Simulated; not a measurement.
A calculation on CsGeI3 (R3m, No. 160, 5 atoms in the cell; start COD 4123710) returned lattice constant a 8.323 Å, lattice parameter c 10.544 Å.

**Question.** Which level of theory produced these numbers?
(A) PBE
(B) PBEsol
(C) r²SCAN+rVV10
(D) LDA

**Answer.** C, r²SCAN+rVV10

The others give: LDA 8.130 Å, 10.087 Å; PBE 8.516 Å, 10.963 Å; PBEsol 8.260 Å, 10.339 Å.

Unless a cell is named, each level is at its own relaxed cell (LDA 38.49, PBE 45.90, PBEsol 40.72, r²SCAN+rVV10 42.17 Å³/atom).

Caveats: the relaxation could not lower the start's symmetry, so the cell can be a saddle point above a distorted one (PBE). The program's density-functional and Hartree–Fock values are scalar-relativistic unless marked +SOC, with PAW data made under PBE.
